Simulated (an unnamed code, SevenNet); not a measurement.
For TaS2 (P6₃/mmc, No. 194; undistorted form, which takes a superstructure on cooling), the machine-learned potential SevenNet-l3i5 (trained on PBE and PBE+U data) gives:

```
Quantity                Value
-------------------  --------
lattice parameter a   3.345 Å
lattice parameter c  13.338 Å
```

What does PBE in the unnamed code (plane waves, PAW) give for the same quantities?


- lattice constant a: 3.341 Å (falls by 0.1 %)
- lattice parameter c: 13.907 Å (increases by 4.3 %)

Changes are worked out from the printed values.

Unless a cell is named, each level is at its own relaxed cell (SevenNet-l3i5 21.54, PBE 22.41 Å³/atom).

Levels without +SOC leave out spin–orbit coupling, which shifts energies and cells of such heavy elements.

Caveats: TaS2 is layered, and PBE lacks the dispersion that holds the layers together, so its c is far too long and its cell over a tenth larger than the published one. PBE's energy hardly changes between c = 13.64 and 14.18 Å, so its c is only loosely fixed, and the gap in c between the two levels says little about the bonding within the layers. The unnamed code's density-functional and Hartree–Fock values are scalar-relativistic unless marked +SOC, with PAW data made under PBE.

The unnamed code is an electronic-structure program.
